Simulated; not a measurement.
Cell and atoms of amorphous Si66 on silicon (001): Atoms 1 to 81 are the crystal's; the lateral cell is the crystal's, and c was relaxed.

```xyz
147
Lattice="11.6036 0.0000 0.0000 0.0000 11.6036 0.0000 0.0000 0.0000 22.7284" Properties=species:S:1:pos:R:3 pbc="T T T"
Si     0.1139     1.8230    22.6527
Si     0.1997     5.7051     0.2046
Si     0.1100     9.6251     0.1388
Si     3.9251     1.8703     0.2134
Si     3.7905     5.7697     0.4903
Si     4.0045     9.6933     0.2387
Si     7.5179     1.9772     0.3716
Si     7.6657     5.8427     0.1095
Si     7.8138     9.6478     0.2254
Si     1.9340     1.8308     1.5033
Si     1.8953     5.7724     1.8127
Si     2.0085     9.7847     1.5513
Si     5.6947     1.9516     1.7709
Si     5.8361     5.8071     1.6307
Si     5.8940     9.5884     1.6269
Si     9.7043     1.9664     1.3443
Si     9.7110     5.8081     1.3959
Si     9.7782     9.6562     1.5132
Si     1.9621     0.0271     2.9744
Si     1.9242     3.7625     2.9629
Si     1.9308     7.8244     2.9344
Si     5.7934    11.5564     2.9740
Si     5.7789     3.9088     3.0270
Si     5.8094     7.7158     3.0042
Si     9.7164     0.0501     2.7841
Si     9.6920     3.8750     2.7925
Si     9.7001     7.7214     2.8534
Si    11.5897     0.0691     4.2345
Si    11.5697     3.8600     4.2589
Si    11.5991     7.7970     4.2705
Si     3.8720     0.0060     4.3385
Si     3.8330     3.9031     4.3392
Si     3.8447     7.7742     4.3044
Si     7.7943     0.0297     4.2029
Si     7.7823     3.8779     4.2456
Si     7.7884     7.7612     4.2681
Si    11.5934     1.9545     5.6542
Si    11.6006     5.8278     5.5908
Si    11.5785     9.7625     5.5943
Si     3.8836     1.9701     5.6531
Si     3.8141     5.8592     5.6662
Si     3.8317     9.6843     5.6716
Si     7.8023     1.9386     5.5980
Si     7.7588     5.8279     5.6014
Si     7.7541     9.7314     5.6010
Si     1.9409     1.9937     7.0067
Si     1.8817     5.8660     7.0148
Si     1.8816     9.7512     6.9932
Si     5.8466     1.9405     6.9188
Si     5.8014     5.8681     6.9474
Si     5.7878     9.7075     6.9640
Si     9.6880     1.9792     7.0384
Si     9.6724     5.8606     6.9603
Si     9.6775     9.8045     6.9586
Si     1.9855     0.0728     8.3799
Si     1.9555     3.9310     8.3719
Si     1.7210     7.8296     8.3345
Si     5.7269     0.0403     8.3076
Si     5.8813     3.8895     8.2071
Si     5.7231     7.7952     8.3465
Si     9.6790     0.0674     8.4281
Si     9.7189     3.9518     8.3545
Si     9.5950     7.8569     8.2270
Si     0.0967     0.1691     9.7476
Si     0.0298     4.0486     9.7624
Si    11.3832     7.9056     9.7157
Si     3.8822     0.0440     9.8404
Si     3.9997     3.8318     9.5648
Si     3.6736     7.8212     9.6014
Si     7.6231     0.0230     9.6316
Si     7.7483     3.9242     9.6392
Si     7.7278     7.8863     9.6217
Si     0.1446     2.1391    11.1194
Si    11.4660     6.0108    11.1369
Si    11.5062     9.8460    11.0990
Si     4.0342     2.0550    11.1605
Si     3.9806     5.8201    10.7570
Si     3.7499     9.6344    11.1580
Si     7.7702     1.9468    10.9371
Si     7.8347     5.9196    10.8808
Si     7.6106     9.7725    11.0984
Si     0.4212     4.0690    19.3406
Si     3.5830     1.6185    17.9464
Si     2.1551     2.1129    14.7117
Si     5.6386     8.8640    12.3785
Si     8.1098     6.7152    16.0765
Si     9.7082     1.6482    12.2074
Si    10.4707     3.7120    15.6122
Si     6.3063    11.5733    16.3890
Si     3.1842     9.9451    15.9195
Si     5.7319     6.6101    15.5903
Si     5.0568     3.5052    18.1905
Si     4.2011     5.4179    16.9354
Si     0.9230     3.8239    21.6207
Si     0.9786     6.1336    18.3905
Si     0.3853    10.0108    19.1509
Si     1.4075     6.7915    12.7400
Si     2.4039     4.1148    15.9976
Si     2.1346     2.7142    12.4168
Si     6.8828     1.8269    18.5737
Si     9.1197     0.6036    20.5514
Si     4.0422    11.3088    19.3211
Si     6.0141     1.8809    12.5523
Si     6.2197    10.7702    18.6803
Si    11.3361    11.3912    21.2498
Si     7.1241     3.8600    21.6795
Si     8.4708     2.8649    20.0638
Si     8.8362     4.6434    16.9784
Si     4.7333     6.9169    20.0133
Si    10.1318     9.8932    17.6636
Si     8.2648     1.2983    16.4794
Si     6.9798     3.3026    16.5457
Si     0.0186     7.7607    19.7598
Si     9.5086     7.4481    14.2835
Si    10.8948    10.8546    15.6245
Si     2.9758     5.0249    12.7531
Si     2.6869     9.5295    18.2596
Si     8.5466    11.4641    18.3870
Si     6.8627    10.0631    14.7630
Si     3.8343     0.6203    15.6933
Si     0.5055     5.4559    16.1103
Si     0.9873     7.6452    21.8451
Si     9.1863     3.6368    13.6041
Si     5.8790     6.5272    11.8809
Si     8.5038     8.0471    17.9992
Si     3.3797     3.8818    21.8366
Si     9.5236     5.7821    12.4654
Si     1.1620     9.5195    14.7934
Si     6.7619     3.5081    14.1061
Si     9.5406    10.7096    12.1672
Si     9.1620     9.8424    14.2590
Si     5.3202     0.0003    13.8236
Si     6.5578     8.4556    19.4984
Si     7.1709     0.0199    21.8374
Si     9.4633     6.9540    19.8747
Si     0.2492     7.3112    14.7252
Si     1.4427     2.6302    17.7041
Si     1.7583     9.1932    12.4439
Si     9.7176     4.6226    19.1544
Si     4.9784     8.6778    14.7285
Si     5.2686     5.2926    13.7326
Si     3.1310     7.0461    18.3312
Si     4.6421    11.5769    21.6334
Si     5.1462     4.5227    20.3828
Si     3.4461     7.6762    21.8818
Si     0.0947     1.6459    15.9424
Si     7.8421     7.7882    21.4379
```

Level of theory: PBE, scalar-relativistic without spin-orbit coupling (plane waves to 420 eV, PAW).

The film was packed at random, melted and quenched by ab initio MD while the crystal's atoms were held, annealed with the faces free, and all was then relaxed with DFT. The hot cell started wider than the set density and was brought back towards it in steps. It is a model cell: composition and starting density were chosen by hand. No dispersion term was used.

Cut-offs for bonds: Si-Si 2.70 Å.

Problem. Which bonds join crystal and film, and how many per nm² of interface (two interfaces a cell)?

Solution. Si-Si: 36 (13.4 per nm²).

Problem. Give the coordination and bond lengths of the film's atoms.

Solution. 
The mean coordination of Si comes out as 4.06 (1 with 3, 60 with 4, 5 with 5) and the mean Si-Si bond is 2.411 Å (spread 0.067 Å). The bond angle at Si is mean 107.8°, spread 15.8°.
